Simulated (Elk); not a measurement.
Input and output of a self-consistent single point for MgCdS2 (P4/mmm, 4 atoms in the cell) (Elk).

Computed with PBEsol, all-electron FP-LAPW, Elk's shipped species files, APW+lo basis with extra local orbitals run with Elk.

The change in words: lattice scaled by 0.98. Reference geometry:
```xyz
4
Lattice="3.8077 0.0000 0.0000 0.0000 3.8077 0.0000 0.0000 0.0000 5.3857" Properties=species:S:1:pos:R:3 pbc="T T T"
Mg     1.9038     1.9038     2.6928
Cd     0.0000     0.0000     0.0000
S      0.0000     0.0000     2.6928
S      1.9038     1.9038     0.0000
```

Reference input (self-consistent single point, DFT, PBEsol, all-electron FP-LAPW, Elk's shipped species files, APW+lo basis with extra local orbitals): xctype = 22; rgkmax = 7.5; stype = 0; swidth = 0.0001 Ha; ngridk = 5 5 3; tforce = true; gmaxvr = 18 1/bohr; lmaxapw = 10; lmaxo = 8; nxlo = 2; lorbcnd = true; lradstp = 2. This run's input differs from it in these lines:

```diff
@@ -49,5 +49,5 @@
 avec
-    3.8076800000    0.0000000000    0.0000000000
-    0.0000000000    3.8076800000    0.0000000000
-    0.0000000000    0.0000000000    5.3857000000
+    3.7315260000    0.0000000000    0.0000000000
+    0.0000000000    3.7315260000    0.0000000000
+    0.0000000000    0.0000000000    5.2779860000
```

Output, abridged:

```
│ Self-consistent loop started │
│ Loop number : 1 │
 total energy                :     -6595.83058000
│ Loop number : 2 │
 total energy                :     -6595.90611021
RMS change in Kohn-Sham potential (target) :   0.3660020005     (  0.1000000000E-05)
Absolute change in total energy (target)   :   0.7553020976E-01 (  0.1000000000E-03)
│ Loop number : 3 │
 total energy                :     -6595.15045706
RMS change in Kohn-Sham potential (target) :   0.3338614276     (  0.1000000000E-05)
Absolute change in total energy (target)   :   0.7367706023     (  0.1000000000E-03)
│ Loop number : 4 │
   [... lines left out ...]
Absolute change in total energy (target)   :   0.2093675333E-02 (  0.1000000000E-03)
│ Loop number : 12 │
 total energy                :     -6590.64841314
RMS change in Kohn-Sham potential (target) :   0.1298799264E-05 (  0.1000000000E-05)
Absolute change in total energy (target)   :   0.3145796645E-03 (  0.1000000000E-03)
│ Loop number : 13 │
 total energy                :     -6590.64841971
RMS change in Kohn-Sham potential (target) :   0.6364720107E-06 (  0.1000000000E-05)
Absolute change in total energy (target)   :   0.7207307135E-04 (  0.1000000000E-03)
Convergence targets achieved

│ Loop number : 14 │

Energies :
 Fermi                       :     0.195534313045
 total energy                :     -6590.64839967

Density of states at Fermi energy :   0.8723537612E-05
 (states/Hartree/unit cell)

Estimated indirect band gap :   0.3036017905E-01
 from k-point      3 to k-point      1
Estimated direct band gap   :   0.5415230415E-01
 at k-point      1

Charges :
 core                        :    52.00000000
 valence                     :    40.00000000
 interstitial                :    5.754166865
 muffin-tins (core leakage)
  species :    1 (Mg)
   atom    1                 :    10.42487336     (   0.000000000    )
  species :    2 (Cd)
   atom    1                 :    46.66266537     (  0.2487311508E-03)
  species :    3 (S)
   [... lines left out ...]
   total force               :    -0.00000000   -0.00000000    0.00000000
   total magnitude           :     0.00000000
  atom :    2
   Hellmann-Feynman          :     0.00000000    0.00000000    0.00000000
   IBS                       :    -0.00000000   -0.00000000    0.00000000
   total force               :    -0.00000000   -0.00000000    0.00000000
   total magnitude           :     0.00000000
```

The run converged in 14 iterations. The count includes the last loop, which Elk runs after its targets are met. Against the reference run the total energy drops by 5.5 meV/atom and the gap on the mesh goes from 0.719 to 0.826 eV.

The starting cell comes from a database of computed structures (which also holds hypothetical and non-ambient phases and stackings), without a prior relaxation at this level. For this run, on top of that: lattice scaled by 0.98. Values depend on the basis (sphere radii, cutoffs, local orbitals), which need not be converged.
